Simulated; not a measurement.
CaBr₂ (Pnnm, No. 58)

Calculation: PBE-D3(BJ) (PAW).

Numerical settings: plane-wave cutoff 500 eV, scalar-relativistic PAW data made under PBE.

Cell (relaxed at this level):

CaBr2 has the orthorhombic space group Pnnm (No. 58), Pearson symbol oP6. Conventional cell: a = 6.4802 Å, b = 6.8890 Å, c = 4.3014 Å, α = β = γ = 90.00°. Ca on 2a sees 6 Br at 2.881–2.894 Å (octahedral). Br on 4g sees 3 Ca at 2.881–2.894 Å. (Neighbours: up to the widest gap in distance over summed covalent radii, below 1.35, at either atom; cation-cation and far metal-metal contacts left out.)

- volume per atom = 32.00 Å³/atom

Static lattice: no zero-point or thermal effects.

It cost roughly 2.8 core-minutes of CPU time.

The program is an electronic-structure code.
